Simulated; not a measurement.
This concerns the formation energy of SrPdO2 (P4/mmm) from the elements. Reaction: Pd (fcc) + Sr (fcc) + O2 (gas) → SrPdO2 (P4/mmm). Negative: the products are lower in energy. The value is per atom of the solid.

SrPdO2 (P4/mmm), 4 atoms in the cell; this is a structure built by hand that this text hasn't matched to a measured one; metallic (partly filled levels) with PBE, k-point mesh 10×8×8 on the run's own vectors.
```xyz
4
Lattice="0.0000 0.0000 3.4760 4.0879 0.0000 0.0000 0.0000 4.0879 0.0000" Properties=species:S:1:pos:R:3 pbc="T T T"
Sr     2.0439     2.0439     1.7380
Pd     0.0000     0.0000     0.0000
O      2.0439     0.0000     0.0000
O      0.0000     2.0439     0.0000
```

Pd (fcc, Fm-3m), 1 atom in the cell, k-point mesh 26×26×26 on the run's own vectors. Conventional cell: a = b = c = 3.946 Å, α = β = γ = 90.00°.

Sr (fcc, Fm-3m), 1 atom in the cell, k-point mesh 18×18×18 on the run's own vectors. Conventional cell: a = b = c = 6.0386 Å, α = β = γ = 90.00°.

An isolated O2 molecule (triplet) in a box of 11 × 11 × 13 Å.

Plane-wave PAW calculations with the program, its default PAW set, cutoff 420 eV. The structures are at rest with PBE; other levels are single points on them. HSE06 runs on coarser k-point meshes, mended by the PBE difference between the two meshes. Some cells are metallic or hold partly filled levels, where a hybrid on a coarse mesh is less sure. Neutral cells; Fermi-Dirac smearing of at most 0.10 eV in the solids, energies taken to zero width. The lattices are those relaxed with PBE, so at other levels the solids can be strained, which adds to the spread. A dispersion term (D3(BJ), or D4 for r2SCAN) was computed beside these levels and is taken off wherever the name lacks it. Nuclei at rest; no vibrational terms. The state moves with the level: SrPdO2 (P4/mmm) is free of partly filled levels with HSE06 but metallic or partly filled with PBE.

Task: Give the value at the level PBE.

Result: -1.59 eV/atom, for Pd (fcc) + Sr (fcc) + O2 (gas) → SrPdO2 (P4/mmm).

Task: What do the other levels give, and how wide is the spread?

Result: 
```tsv
Functional	value (eV/atom)	less PBE
HSE06	-1.70	-0.11
```

The levels span 0.11 eV/atom, from HSE06 (-1.70) to PBE (-1.59).
